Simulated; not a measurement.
Start from PbClF (space group P4/nmm, No. 129; a = 4.068 Å, c = 7.193 Å). Axes: x, y, z lie along a, b, c of the conventional cell.

Levels (PAW): PBEsol (420 eV, spin-orbit coupling left out); HSE06 (420 eV, no spin-orbit coupling).

Its gap is 3.35 eV with PBEsol and 4.54 eV with HSE06.

It is then changed as follows: uniaxial stress, 1 GPa tension along z; all other stress components relax to zero.

With PBEsol the gap becomes 3.26 eV.

Question: If the HSE06 correction stayed the same, what would the HSE06 gap be, and what does the HSE06 run give?

Answer: A rigid correction of +1.19 eV gives 4.45 eV. The HSE06 run gives 4.45 eV, so the two effects roughly add.

Single points use the geometry relaxed with PBEsol. HSE06 gaps are upper bounds (no full band path). Spin-orbit coupling, missing from the scalar runs, can matter with Pb. Load acts through the strain it causes; cell and atoms are relaxed under it. Beyond what the load breaks, stability against distortions was not tested.
